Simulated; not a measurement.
SnTe: stress against strain

SnTe (rock salt, Fm-3m, 32.911 Å³/atom at rest) under an equal strain ε in the (111) plane with the normal axis free, as in a coherent film. PBE in a plane-wave DFT program (PAW, default set), 420 eV, 13×13×13 Γ-centred mesh, Fermi-Dirac smearing 0.05 eV; ions are relaxed within the symmetry of each cell. Stress is positive for a compressed cell.

Here s stands for strain and y for stress xx.

```csv
strain (%),stress xx (GPa)
-2.50,?
-1.25,0.82
-0.83,0.54
-0.42,0.28
0.00,0.00
0.42,-0.27
0.83,-0.52
1.25,-0.77
```

Problem. Fit y against s with a straight line, and predict the withheld value at s = -2.50.

Solution. Means: s 0, y 0.011. About the means, the sum of products is -3.0983 and the sum of squares of s is 4.8556; the slope is their ratio. Least squares gives y = 0.011 - 0.6381·s. Residuals (row less fit): 0.011, -0.001, 0.001, -0.011, -0.013, -0.001, 0.017; standard error 0.012 (degrees of freedom: 5). The slope gives the biaxial elastic modulus of this plane = 64 ± 0.5 GPa. At the withheld row, y = 0.011 - 0.6381 × (-2.50) = 1.606 GPa. The calculation gives 1.66 GPa, 0.054 GPa above the prediction (2.2 % of the range of y in the table). The row lies outside the fitted rows, so this is an extrapolation. From the scatter of the fitted rows alone, a prediction at this place has a standard error of 0.018 GPa, so the miss is 3.0 times that.

One order more, fitted to all 13 runs of the series, follows each within 0.01, so the miss is the next term of a smooth law. This level leaves no gap over 0.05 eV at strain -2.50, -1.25, -0.83, -0.42, 0.42, 0.83, 1.25, where the mesh may be coarse. SnTe stands in this structure, which distorts at low temperature. Rows are the converged runs of the series near zero and its far end; series whose fitted rows scatter by over a few per cent of the range, as at a crossing or softening among them, aren't shown in this form. Most that stay on the fit to the last digits aren't either.
